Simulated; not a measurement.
Cell and atoms of liquid or glassy (it is in mid-quench) Si$_{20}$B$_{4}$O$_{46}$: The frame is taken from the quench, at a set temperature of 2465 K (mean kinetic temperature of the ramp that ends there 2793 K), run with the CHGNet potential and a short-range wall. O atoms were pushed apart under 1.9 Å during the dynamics, to hinder bonds among them. The volume is set by the preparation, not predicted. It is a model cell: composition and starting density were chosen by hand, and all elements were melted together. The stretch lasted under a few ps.

```yaml
crystal:
  lattice:
    - [9.97114, 0.00000, 0.00000]
    - [0.00000, 9.97114, 0.00000]
    - [0.00000, 0.00000, 9.97114]
  atoms:
    - { symbol: Si, position: [0.28460, 0.16599, 0.20435] }
    - { symbol: Si, position: [0.94671, 0.77610, 0.12638] }
    - { symbol: Si, position: [0.53911, 0.54734, 0.89690] }
    - { symbol: Si, position: [0.09010, 0.54676, 0.12398] }
    - { symbol: Si, position: [0.76480, 0.94492, 0.77640] }
    - { symbol: Si, position: [0.64738, 0.78063, 0.02503] }
    - { symbol: Si, position: [0.27904, 0.09577, 0.92106] }
    - { symbol: Si, position: [0.17008, 0.51582, 0.67541] }
    - { symbol: Si, position: [0.00081, 0.28513, 0.19166] }
    - { symbol: Si, position: [0.58908, 0.39444, 0.65118] }
    - { symbol: Si, position: [0.29557, 0.65704, 0.41948] }
    - { symbol: Si, position: [0.38160, 0.81539, 0.93057] }
    - { symbol: Si, position: [0.83748, 0.77794, 0.39121] }
    - { symbol: Si, position: [0.30942, 0.37169, 0.99041] }
    - { symbol: Si, position: [0.89806, 0.21365, 0.46418] }
    - { symbol: Si, position: [0.59282, 0.61372, 0.42052] }
    - { symbol: Si, position: [0.91596, 0.66850, 0.65907] }
    - { symbol: Si, position: [0.37662, 0.18322, 0.50003] }
    - { symbol: Si, position: [0.39616, 0.86947, 0.48475] }
    - { symbol: Si, position: [0.96339, 0.06795, 0.96912] }
    - { symbol: B, position: [0.75716, 0.99780, 0.50659] }
    - { symbol: B, position: [0.11851, 0.24296, 0.61881] }
    - { symbol: B, position: [0.31142, 0.68892, 0.73388] }
    - { symbol: B, position: [0.84305, 0.40542, 0.60229] }
    - { symbol: O, position: [0.66608, 0.60096, 0.99416] }
    - { symbol: O, position: [0.20156, 0.63075, 0.22037] }
    - { symbol: O, position: [0.78195, 0.13674, 0.50047] }
    - { symbol: O, position: [0.77134, 0.93178, 0.39524] }
    - { symbol: O, position: [0.71237, 0.67253, 0.33825] }
    - { symbol: O, position: [0.48074, 0.81379, 0.07507] }
    - { symbol: O, position: [0.44632, 0.44211, 0.98126] }
    - { symbol: O, position: [0.19324, 0.54696, 0.51607] }
    - { symbol: O, position: [0.83259, 0.53463, 0.64615] }
    - { symbol: O, position: [0.18005, 0.49357, 0.00017] }
    - { symbol: O, position: [0.94921, 0.22012, 0.04182] }
    - { symbol: O, position: [0.37214, 0.17028, 0.34896] }
    - { symbol: O, position: [0.90599, 0.37670, 0.48911] }
    - { symbol: O, position: [0.49645, 0.27712, 0.59014] }
    - { symbol: O, position: [0.48151, 0.69840, 0.85368] }
    - { symbol: O, position: [0.01905, 0.17723, 0.57661] }
    - { symbol: O, position: [0.54570, 0.77895, 0.51778] }
    - { symbol: O, position: [0.71803, 0.97789, 0.62807] }
    - { symbol: O, position: [0.90362, 0.21877, 0.30659] }
    - { symbol: O, position: [0.12934, 0.05410, 0.89536] }
    - { symbol: O, position: [0.92904, 0.69971, 0.49620] }
    - { symbol: O, position: [0.01842, 0.69013, 0.03623] }
    - { symbol: O, position: [0.96122, 0.81842, 0.28243] }
    - { symbol: O, position: [0.42354, 0.02172, 0.51126] }
    - { symbol: O, position: [0.30754, 0.32184, 0.13617] }
    - { symbol: O, position: [0.60378, 0.47354, 0.78090] }
    - { symbol: O, position: [0.05924, 0.62057, 0.72039] }
    - { symbol: O, position: [0.82657, 0.79141, 0.72893] }
    - { symbol: O, position: [0.23931, 0.20204, 0.58273] }
    - { symbol: O, position: [0.30774, 0.76315, 0.61805] }
    - { symbol: O, position: [0.42979, 0.58519, 0.35680] }
    - { symbol: O, position: [0.97348, 0.43261, 0.15300] }
    - { symbol: O, position: [0.07524, 0.36780, 0.69451] }
    - { symbol: O, position: [0.76921, 0.31758, 0.65627] }
    - { symbol: O, position: [0.13248, 0.21720, 0.25371] }
    - { symbol: O, position: [0.94933, 0.93337, 0.06539] }
    - { symbol: O, position: [0.77034, 0.79261, 0.12438] }
    - { symbol: O, position: [0.29169, 0.83069, 0.37063] }
    - { symbol: O, position: [0.29504, 0.54632, 0.75511] }
    - { symbol: O, position: [0.24560, 0.76870, 0.85002] }
    - { symbol: O, position: [0.88884, 0.03788, 0.81729] }
    - { symbol: O, position: [0.65626, 0.87819, 0.89424] }
    - { symbol: O, position: [0.63173, 0.50314, 0.52959] }
    - { symbol: O, position: [0.30568, 0.07051, 0.09080] }
    - { symbol: O, position: [0.32182, 0.23879, 0.86344] }
    - { symbol: O, position: [0.38173, 0.96870, 0.86377] }
```

Method: PBE, scalar-relativistic without spin-orbit coupling (plane waves to 420 eV, PAW). Sampling: the zone centre alone; Fermi-Dirac width 0.1 eV; no spin polarisation.

Task: What static pressure (without the ions' kinetic part) does the frame have on this sampling and cutoff?

Result: 3.45 GPa

Task: Give the DFT forces beside those of the CHGNet potential, and the mean absolute difference of the components.

Result: 
```csv
atom,Fx,Fy,Fz,Fx CHGNet,Fy CHGNet,Fz CHGNet
Si1,-1.30,7.40,4.51,-1.11,7.55,5.04
Si2,-7.85,10.48,4.59,-7.92,10.35,4.84
Si3,0.47,3.34,5.49,0.42,3.09,5.12
Si4,2.78,3.11,-0.62,2.77,3.07,-0.27
Si5,0.27,-5.31,0.64,0.11,-5.12,0.72
Si6,-1.06,-2.78,-0.40,-0.58,-2.61,-0.02
Si7,1.73,-4.03,0.01,1.65,-4.16,-0.02
Si8,-7.25,-4.03,-3.04,-6.76,-3.66,-2.85
Si9,-2.45,-5.22,0.16,-2.06,-5.12,0.03
Si10,5.37,-3.00,-4.94,5.29,-2.62,-5.10
Si11,-3.99,-2.04,-2.54,-4.07,-1.40,-2.45
Si12,1.66,0.77,-0.26,1.94,0.88,0.11
Si13,0.60,0.25,-2.74,0.74,0.39,-2.66
Si14,-3.41,1.30,-2.44,-3.39,1.12,-2.45
Si15,6.98,5.93,-0.18,6.56,5.67,0.22
Si16,-4.38,2.75,2.56,-4.42,2.44,2.88
Si17,-1.05,0.93,0.50,-1.15,1.29,0.40
Si18,1.52,-0.80,5.83,1.78,-0.58,5.88
Si19,3.87,-1.70,3.99,3.44,-2.12,3.92
Si20,2.54,-1.60,-0.76,2.46,-1.95,-0.72
B21,-0.04,4.87,-0.02,0.14,4.77,0.56
B22,-0.43,4.49,2.33,-0.58,4.65,2.60
B23,-1.27,2.13,3.58,-1.64,1.92,2.89
B24,1.47,3.96,-0.24,1.67,3.68,-0.33
O25,-1.89,1.92,-0.39,-1.77,1.98,-0.39
O26,-1.51,-1.49,1.69,-1.54,-1.49,2.00
O27,-6.92,-5.58,0.48,-6.65,-5.30,0.34
O28,0.37,-3.07,-0.75,0.05,-3.12,-0.72
O29,1.80,0.31,-0.27,1.90,0.48,-0.43
O30,0.23,-0.25,-1.27,-0.21,-0.38,-1.44
O31,2.88,2.36,-1.37,2.97,2.57,-1.59
O32,2.33,1.25,-2.93,2.31,1.43,-2.96
O33,0.16,0.48,1.66,0.29,0.17,1.69
O34,2.01,-3.03,-1.73,1.79,-3.02,-2.05
O35,0.55,-2.32,-0.48,0.45,-2.47,-0.43
O36,-0.91,1.05,-6.44,-1.21,1.24,-6.86
O37,1.01,0.32,-2.10,1.06,0.58,-2.53
O38,-1.86,-0.72,-1.01,-2.14,-0.92,-1.01
O39,-1.41,-0.82,-1.62,-1.47,-1.02,-1.43
O40,-3.83,-3.60,-2.63,-3.66,-3.84,-2.64
O41,-1.99,-0.84,-2.54,-1.80,-1.09,-2.70
O42,-2.75,-1.36,3.21,-2.67,-1.20,2.21
O43,0.07,0.05,-2.86,-0.12,0.16,-2.84
O44,-3.12,0.65,0.97,-3.27,0.68,1.07
O45,0.12,1.35,0.80,0.14,1.26,0.80
O46,4.54,-8.35,-3.62,4.43,-8.35,-3.68
O47,-0.34,-2.11,0.77,-0.17,-2.20,0.80
O48,0.14,0.64,1.83,0.09,0.53,1.96
O49,0.77,-2.93,2.76,0.81,-3.21,3.01
O50,0.05,-0.96,-0.76,-0.01,-0.84,-0.33
O51,-1.18,2.16,0.59,-1.48,2.39,0.66
O52,1.93,-1.24,0.13,2.25,-1.61,0.07
O53,3.28,0.21,-0.51,3.05,0.26,-0.61
O54,0.98,-0.17,-2.04,0.96,-0.14,-2.70
O55,2.28,0.19,1.24,2.64,0.33,1.35
O56,0.64,4.17,0.59,0.56,4.41,0.60
O57,4.35,-0.29,-1.13,4.56,-0.10,-1.14
O58,-6.87,-2.56,3.32,-6.86,-2.38,3.41
O59,1.92,-1.55,-0.07,1.91,-1.73,-0.11
O60,1.18,2.77,-1.79,1.32,3.37,-2.09
O61,0.72,-0.56,0.24,0.46,-0.81,0.03
O62,-0.17,-2.38,0.50,-0.15,-2.68,0.80
O63,5.19,1.55,1.26,5.24,1.39,1.48
O64,1.23,-1.75,-0.27,1.28,-2.28,-0.15
O65,-0.26,1.48,2.54,-0.25,1.41,2.80
O66,1.73,2.58,-1.61,1.80,2.58,-1.61
O67,-2.28,-0.58,-0.67,-2.38,-0.79,-0.85
O68,0.65,-3.15,-3.26,0.60,-3.28,-3.68
O69,-0.26,2.95,2.26,-0.24,3.15,2.37
O70,-0.36,1.97,1.28,-0.18,2.33,1.20
```
(forces in eV/Å)
Mean absolute difference 0.184 eV/Å against an r.m.s. DFT component of 2.77 eV/Å.
